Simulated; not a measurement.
A periodic model of molten Hf₁₈O₃₆Ti: The frame is taken from the liquid, at a set temperature of 3300 K (mean kinetic temperature of the stretch 3282 K), run with the CHGNet potential and a short-range wall. O atoms were pushed apart under 1.9 Å during the dynamics, to hinder bonds among them. The volume is set by the preparation, not predicted. It is a model cell: composition and starting density were chosen by hand, and all elements were melted together. Formal charges leave 4 electrons over. Levels lie close to the Fermi energy in this frame, and no moments were tried. The stretch lasted under a few ps.

```
Hf18TiO36
1.0
    9.07182     0.00000     0.00000
    0.00000     9.07182     0.00000
    0.00000     0.00000     9.07182
Hf O Ti
18 36 1
Direct
  0.95933   0.55593   0.89092
  0.96082   0.46551   0.18479
  0.16288   0.18936   0.00331
  0.20262   0.75206   0.25193
  0.54408   0.64622   0.20872
  0.28753   0.61784   0.63297
  0.69407   0.89504   0.82760
  0.97752   0.38764   0.53429
  0.85701   0.80943   0.47641
  0.73924   0.29124   0.94239
  0.11637   0.08642   0.40294
  0.71880   0.20437   0.45169
  0.34009   0.28615   0.32768
  0.35704   0.11473   0.73606
  0.00392   0.92878   0.77180
  0.46422   0.01048   0.06406
  0.53940   0.90148   0.44933
  0.87675   0.95198   0.13365
  0.80300   0.66412   0.78104
  0.05366   0.89070   0.52099
  0.34625   0.04415   0.39497
  0.41236   0.82844   0.20305
  0.69274   0.09360   0.95776
  0.82176   0.91997   0.64166
  0.74875   0.51372   0.99698
  0.97451   0.34307   0.92531
  0.53924   0.27668   0.40285
  0.40616   0.50076   0.16634
  0.70069   0.31421   0.73640
  0.37331   0.18602   0.14996
  0.92973   0.80385   0.28912
  0.03415   0.55996   0.35180
  0.27066   0.99750   0.95729
  0.64703   0.85625   0.09669
  0.05981   0.45759   0.72643
  0.32484   0.74853   0.43348
  0.10033   0.26034   0.24123
  0.15409   0.10982   0.65690
  0.88308   0.82140   0.95310
  0.26993   0.26961   0.82859
  0.52322   0.78288   0.64295
  0.48992   0.97893   0.84751
  0.11477   0.61668   0.09158
  0.65797   0.72317   0.37859
  0.22956   0.40770   0.49447
  0.43708   0.48983   0.71876
  0.75293   0.98587   0.33380
  0.74785   0.45860   0.53168
  0.12061   0.97892   0.20223
  0.81200   0.25350   0.23035
  0.12101   0.70510   0.70794
  0.92343   0.17459   0.50347
  0.97127   0.06451   0.94620
  0.55587   0.07353   0.55810
  0.65006   0.52356   0.68943
```

Computed with PBE, scalar-relativistic without spin-orbit coupling (plane waves to 420 eV, PAW). Sampling: the zone centre alone; Fermi-Dirac width 0.1 eV; no spin polarisation. One k-point is coarse where levels lie close to the Fermi energy, as here: forces can move by some tenths of an eV/Å on a denser mesh.

### Question
What static pressure (without the ions' kinetic part) does the frame have on this sampling and cutoff?

### Answer
5.72 GPa

### Question
Give the DFT forces beside those of the CHGNet potential, and the mean absolute difference of the components.

### Answer

```tsv
atom	Fx	Fy	Fz	Fx CHGNet	Fy CHGNet	Fz CHGNet
Hf1	1.39	4.28	-1.13	1.38	3.42	-1.31
Hf2	-1.37	-3.56	-0.16	-0.43	-2.87	0.51
Hf3	-1.24	-0.01	1.12	-0.78	0.20	0.17
Hf4	-2.53	0.47	0.23	-2.00	0.94	0.65
Hf5	2.53	1.47	-2.41	2.17	1.75	-1.81
Hf6	2.57	-2.02	-3.60	2.24	-1.83	-3.79
Hf7	-1.89	-2.75	0.48	-1.87	-2.60	0.70
Hf8	3.66	2.82	1.08	3.22	2.84	1.32
Hf9	0.13	-4.75	-2.31	-0.27	-4.68	-2.82
Hf10	2.69	2.94	0.73	2.78	3.28	0.74
Hf11	-0.11	-2.88	1.99	0.47	-2.91	2.25
Hf12	-0.67	-1.75	-1.66	-0.82	-1.48	-1.95
Hf13	1.27	3.94	2.68	1.64	3.19	2.91
Hf14	0.39	-1.45	-3.43	0.61	-1.16	-3.16
Hf15	3.78	-0.66	-1.65	3.72	-1.16	-2.17
Hf16	1.77	-1.91	0.73	1.81	-2.17	0.70
Hf17	-4.66	-2.13	-0.77	-4.27	-2.24	-1.22
Hf18	-1.22	0.20	0.42	-1.79	0.15	1.21
O19	-2.49	-0.51	-3.67	-2.46	-0.40	-3.31
O20	0.78	0.88	-0.78	0.69	1.28	-0.89
O21	-1.70	1.33	0.26	-2.63	1.72	0.05
O22	-1.02	0.06	-1.08	-1.37	0.21	-1.23
O23	-1.00	-3.42	1.34	-0.74	-3.38	1.12
O24	-2.03	4.09	5.00	-2.17	4.50	6.23
O25	0.27	-0.37	2.41	0.54	-0.78	2.14
O26	-0.84	-2.18	3.83	-1.35	-2.53	4.14
O27	-3.68	3.30	-1.72	-3.91	3.72	-2.30
O28	-1.26	-1.20	1.44	-1.08	-1.27	1.46
O29	-0.48	-0.29	0.25	-0.29	0.02	0.54
O30	-0.11	-0.43	-4.29	-0.17	-0.55	-3.96
O31	2.66	-0.90	-5.62	3.20	-0.86	-5.94
O32	-0.06	0.30	3.35	-0.61	-0.60	2.42
O33	-2.07	0.79	-1.19	-1.89	0.74	-0.77
O34	0.16	-0.46	-1.21	0.35	-0.07	-1.75
O35	-0.67	-0.76	-3.48	-1.23	-0.18	-3.87
O36	-0.12	-1.91	1.41	-0.18	-2.03	1.18
O37	0.72	1.24	-0.79	0.88	1.05	-0.84
O38	-0.42	-2.04	-0.20	-0.77	-2.35	-0.59
O39	1.25	-0.01	-0.20	1.27	0.33	-0.66
O40	0.02	2.26	3.64	0.18	1.66	4.42
O41	0.90	-0.18	0.25	1.15	-0.45	0.45
O42	0.89	-0.60	-0.65	1.04	-0.66	-0.49
O43	-0.97	-0.56	-1.35	-1.39	-0.78	-1.43
O44	0.16	-1.54	0.63	0.23	-1.32	0.80
O45	-0.36	0.29	-0.14	-0.56	-0.20	-0.48
O46	2.22	0.65	0.15	2.70	0.81	0.28
O47	-1.74	1.32	2.57	-1.68	1.69	2.64
O48	2.66	-0.36	-2.56	2.23	-0.23	-2.10
O49	-0.65	-1.12	0.01	-0.71	-1.13	0.20
O50	-0.22	1.46	-0.29	-0.05	1.62	-0.50
O51	-2.67	3.70	3.74	-2.60	3.50	3.79
O52	3.42	1.24	1.02	3.65	1.16	1.02
O53	2.10	1.51	0.26	1.69	1.35	0.06
O54	1.76	1.75	3.50	1.91	1.69	4.08
Ti55	-1.94	0.42	1.82	-1.69	0.07	1.15
```
(forces in eV/Å)
Mean absolute difference 0.299 eV/Å against an r.m.s. DFT component of 2.01 eV/Å.
